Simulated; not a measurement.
Migration of interstitial Ca, charge +2, in different hosts. All values below come from PBE, PAW (plane waves to 420 eV).

Barriers are those of the lowest checked hop between equivalent sites, from the lowest site run (climbing-image NEB, static, fixed cells, no finite-size terms; on the finer meshes named, energies are single points at the band's geometries). One hop need not carry long-range diffusion, and untried routes could be lower. Saddle orders were checked for a part of the study's bands only and are not shown. Charge states are imposed.

```
Host                      Route  Hop (Å)                               Neighbours at the saddle  Barrier (eV)                      Cell
------------  -----------------  -------  -----------------------------------------------------  ------------  ------------------------
beta Ga2O3    Ca moves farthest     1.69  2 Ga at 2.68; 2 O at 2.09, 2 O at 2.42, 2 O at 2.52 Å          0.34  120 sites, 2×2×2 shifted
anatase TiO2  Ca moves farthest     1.52                               4 O at 2.13, O at 2.40 Å    (withheld)  108 sites, 2×2×2 shifted
```

Question: What belongs in the gaps?

Answer: 
- anatase TiO2, Barrier (eV): 0.27
